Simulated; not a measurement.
The parent structure is MoTe₂ in the 2H-MoS2 type structure (space group P6_3/mmc, No. 194; a = 3.497 Å, c = 13.696 Å; layered, stacked along the Cartesian z axis).

The change: a free-standing slab of 2 layers (6 atoms, 3 a layer) is cut normal to the stacking axis, with 15 Å of vacuum and the in-plane cell relaxed.

Computed with plane-wave PAW DFT at the PBE-D3(BJ) level (unnamed code 420 eV), without spin-orbit coupling.

### Question
Give the band edges at the high-symmetry points of the new zone, measured from its valence-band maximum.

### Answer
```tsv
point	valence edge (eV)	conduction edge (eV)
Γ	0.00	2.94
M	-0.30	1.32
K	-0.11	1.03
```

The gap is 0.83 eV, indirect, Γ → K–Γ (44 % along).

Spin-orbit coupling, missing from the scalar runs, can matter with Te. Stability against distortions was not tested. The program warned that a D3 coordination switch lies within reach, so dispersion energies are less smooth here. k-point labels follow each cell's own Brillouin zone.
